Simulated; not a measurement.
What biaxial strain −0.50 %, plane normal [111], relaxed out of plane does to KTaO3

Base system: KTaO3 in the cubic perovskite structure (space group Pm-3m, No. 221; a = 4.0244 Å). Axes: x, y, z lie along the cube axes.

One thing is altered: compressive biaxial strain of 0.50 % in the plane normal to [111], as in epitaxy on a mismatched substrate; the out-of-plane cell vector and the atoms relax.

Method: PBE (plane waves to 420 eV, PAW, scalar-relativistic without spin-orbit coupling). k-mesh 8×8×8 (Γ-centred); smearing 0.05 eV (Fermi–Dirac).

Volume per atom: 12.96 Å³ (base 13.04 Å³)
Space group: R-3m (No. 166) (base Pm-3m (No. 221))
Shortest interatomic distance: 2.008 Å (base 2.012 Å)
Energy relative to the base (free energy F): +0.7 meV/atom
Pressure (mean of the normal stresses, compression positive): 1.18 GPa (base 0.01 GPa)
Band gap: 2.16 eV (base 2.16 eV)
Gap character: indirect, T → Γ
Smallest direct gap: 2.77 eV (base 2.78 eV)
Out-of-plane strain: +0.39 %
Mean in-plane stress (compression positive): +1.8 GPa

With Ta present, leaving out spin-orbit coupling can change the band edges. Whether these cells are dynamically stable was not tested. Labels are those of the standard path for the cell's own space group.

The program is a first-principles code.
